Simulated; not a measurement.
## A computed series for Ti: response to strain and stress

Consider Ti in the hcp (Mg type) structure (space group P6_3/mmc, No. 194; a = 2.940 Å, c = 4.654 Å; relaxed with 0.1 eV smearing). Axes: x lies along a and z along c of the hexagonal cell.

Atoms relax in every strained cell; under biaxial strain the out-of-plane vector relaxes, under stress the whole cell.

Method: PBE (PAW; 420 eV plane waves; scalar-relativistic without spin-orbit coupling).

Question: Only one of these changes the space group of the base. Which?
(A) uniaxial strain ε_xx = +4.31 %
(B) biaxial strain +4.03 %, plane normal [001]
(C) isotropic strain +0.77 %

Answer: A, uniaxial strain ε_xx = +4.31 %. Computed: isotropic strain +0.77 %: P6_3/mmc (No. 194); biaxial strain +4.03 %, plane normal [001]: P6_3/mmc (No. 194); uniaxial strain ε_xx = +4.31 %: Cmcm (No. 63)

Each relaxation kept the symmetry of its starting cell; stability was not tested. So far from ambient conditions the real material may have changed phase. No spin polarisation for Ti.
